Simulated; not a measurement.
CsPbCl3: response to strain

The reference is CsPbCl$_{3}$ in the cubic perovskite structure (space group Pm-3m, No. 221).

```
CELL_PARAMETERS angstrom
      5.61875     0.00000     0.00000
      0.00000     5.61875     0.00000
      0.00000     0.00000     5.61875
ATOMIC_POSITIONS crystal
  Cs 0.00000 0.00000 0.00000
  Pb 0.50000 0.50000 0.50000
  Cl 0.50000 0.00000 0.50000
  Cl 0.00000 0.50000 0.50000
  Cl 0.50000 0.50000 0.00000
```

Cartesian axes are those of the cell as printed.

Strains are applied to the cell and any free atomic positions relax.

All numbers come from PBEsol/PAW, no spin-orbit coupling.

Notes on the quantities. energy relative to the base: free energy F; pressure: mean of the normal stresses, compression positive.

| change | band gap | hole mass | energy relative to the base | shortest interatomic distance | pressure |
|---|---|---|---|---|---|
| base | 1.83 eV | 0.17 mₑ (at R) | 0 meV/atom | 2.809 Å | 0.00 GPa |
| uniaxial strain ε_zz = −3.00 % | 1.60 eV | 0.14 mₑ along z, 0.17 mₑ across (at R) | +6.6 meV/atom | 2.725 Å | 0.88 GPa |
| uniaxial strain ε_zz = −2.40 % | 1.65 eV | 0.15 mₑ along z, 0.17 mₑ across (at R) | +4.1 meV/atom | 2.742 Å | 0.68 GPa |
| uniaxial strain ε_zz = −1.80 % | ? | 0.15 mₑ along z, 0.17 mₑ across (at R) | ? | ? | ? |
| uniaxial strain ε_zz = −1.20 % | 1.75 eV | 0.16 mₑ along z, 0.17 mₑ across (at R) | +1.0 meV/atom | 2.776 Å | 0.32 GPa |
| uniaxial strain ε_zz = −0.60 % | 1.79 eV | 0.17 mₑ (at R) | +0.2 meV/atom | 2.793 Å | 0.15 GPa |

Question: Complete the table.

Answer: 
- uniaxial strain ε_zz = −1.80 %, band gap: 1.70 eV
- uniaxial strain ε_zz = −1.80 %, energy relative to the base: +2.3 meV/atom
- uniaxial strain ε_zz = −1.80 %, shortest interatomic distance: 2.759 Å
- uniaxial strain ε_zz = −1.80 %, pressure: 0.49 GPa

Spin-orbit coupling, missing from the scalar runs, can matter with Pb. Masses are band curvatures over ±0.01 Å⁻¹ around the edge. No phonon test of stability was made. Many cubic perovskites are stable only at high temperature; tilts and polar distortions were not tested. This is not the structure that CsPbCl3 has at room temperature and ambient pressure.
